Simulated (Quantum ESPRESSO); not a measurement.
Quantum ESPRESSO run on BaCd2P2 (P1, 5 atoms in the cell): self-consistent single point.

Level of theory: LDA (PZ), GBRV 1.5 ultrasoft (LDA) pseudopotentials (plane waves; Quantum ESPRESSO).

The change in words: atoms moved at random. Reference geometry:
```xyz
5
Lattice="4.3950 0.0000 0.0000 -2.1975 3.8062 0.0000 0.0000 0.0000 7.5425" Properties=species:S:1:pos:R:3 pbc="T T T"
Ba     0.0000     0.0000     0.0000
Cd     2.1975     1.2687     2.7884
Cd     0.0000     2.5375     4.7541
P      2.1975     1.2687     5.5179
P      0.0000     2.5375     2.0246
```

Reference input (self-consistent single point, DFT, LDA (PZ), plane waves, GBRV 1.5 ultrasoft (LDA) pseudopotentials): ecutwfc = 40 Ry; ecutrho = 200 Ry; occupations = smearing; smearing = fermi-dirac; degauss = 0.000734986 Ry; potentials = {Ba: ba_lda_v1.uspp.F.UPF, Cd: cd_lda_v1.uspp.F.UPF, P: p_lda_v1.5.uspp.F.UPF}; K_POINTS = automatic 5 5 3 0 0 0; conv_thr = 1e-11 Ry; mixing_beta = 0.7. This run's input differs from it in these lines:

```diff
@@ -28,11 +28,11 @@
 CELL_PARAMETERS angstrom
-   4.3950467963     0.0000000000     0.0000000000
-  -2.1975233981     3.8062221764     0.0000000000
+   4.3950470000     0.0000000000     0.0000000000
+  -2.1975230000     3.8062220000     0.0000000000
    0.0000000000     0.0000000000     7.5425090000
 ATOMIC_POSITIONS crystal
-Ba    0.0000000000    0.0000000000    0.0000000000
-Cd    0.6666666667    0.3333333333    0.3696900000
-Cd    0.3333333333    0.6666666667    0.6303100000
-P     0.6666666667    0.3333333333    0.7315700000
-P     0.3333333333    0.6666666667    0.2684300000
+Ba    0.0036420000   -0.0001630000    0.0041360000
+Cd    0.6653800000    0.3331140000    0.3666910000
+Cd    0.3158910000    0.6565470000    0.6300150000
+P     0.6854760000    0.3241090000    0.7364270000
+P     0.3296110000    0.6863930000    0.2627310000
 K_POINTS automatic
```

Output, abridged:

```
     Self-consistent Calculation

     iteration #  1     ecut=    40.00 Ry     beta= 0.70

---- Real-time Memory Report at c_bands before calling an iterative solver
           282 MiB given to the printing process from OS
            97 MiB allocation reported by mallinfo(arena+hblkhd)
------------------

     Threshold (ethr) on eigenvalues was too large:
     Diagonalizing with lowered threshold

---- Real-time Memory Report at c_bands before calling an iterative solver
           346 MiB given to the printing process from OS
           112 MiB allocation reported by mallinfo(arena+hblkhd)
------------------

   [... lines left out ...]
           360 MiB given to the printing process from OS
           125 MiB allocation reported by mallinfo(arena+hblkhd)
------------------

     negative rho (up, down):  1.294E-01 0.000E+00

     total energy              =    -330.72559389 Ry
     estimated scf accuracy    <          7.1E-10 Ry

     iteration # 13     ecut=    40.00 Ry     beta= 0.70

---- Real-time Memory Report at c_bands before calling an iterative solver
           360 MiB given to the printing process from OS
           125 MiB allocation reported by mallinfo(arena+hblkhd)
------------------

     negative rho (up, down):  1.294E-01 0.000E+00
     End of self-consistent calculation

     the Fermi energy is     8.7114 ev

!    total energy              =    -330.72559389 Ry
     estimated scf accuracy    <          7.1E-12 Ry
     smearing contrib. (-TS)   =      -0.00000000 Ry
     internal energy E=F+TS    =    -330.72559389 Ry

     convergence has been achieved in  13 iterations

     negative rho (up, down):  1.294E-01 0.000E+00

     Forces acting on atoms (cartesian axes, Ry/au):

     atom    1 type  1   force =    -0.00111044    0.00213400   -0.00810183
     atom    2 type  2   force =    -0.00743394    0.00992455    0.00689948
     atom    3 type  2   force =     0.02233826    0.00542197   -0.00052485
     atom    4 type  3   force =    -0.02613338   -0.00230662   -0.00766554
     atom    5 type  3   force =     0.01233951   -0.01517390    0.00939274

     Total force =     0.044936     Total SCF correction =     0.000015

     negative rho (up, down):  1.294E-01 0.000E+00
          total   stress  (Ry/bohr**3)                   (kbar)     P=      -28.37
  -0.00017240   0.00002249   0.00000507          -25.36        3.31        0.75
   0.00002249  -0.00018332  -0.00001974            3.31      -26.97       -2.90
   0.00000507  -0.00001974  -0.00022293            0.75       -2.90      -32.79

   JOB DONE.
```

The run converged in 13 iterations. Against the reference run the free energy goes up by 17.4 meV/atom, the pressure stays near -2.84 GPa while the xx stress (positive for compression) goes from -2.93 to -2.54 GPa, the largest force goes from 0.047 to 0.703 eV/Å and the gap on the mesh goes from 0.583 to 0.550 eV.

The starting cell comes from a database of computed structures (which also holds hypothetical and non-ambient phases and stackings), without a prior relaxation at this level. Its lattice was rescaled by a random factor within 2.5 % of one. For this run, on top of that: atoms moved at random.

Cost on one core of a shared machine: roughly 3 min.
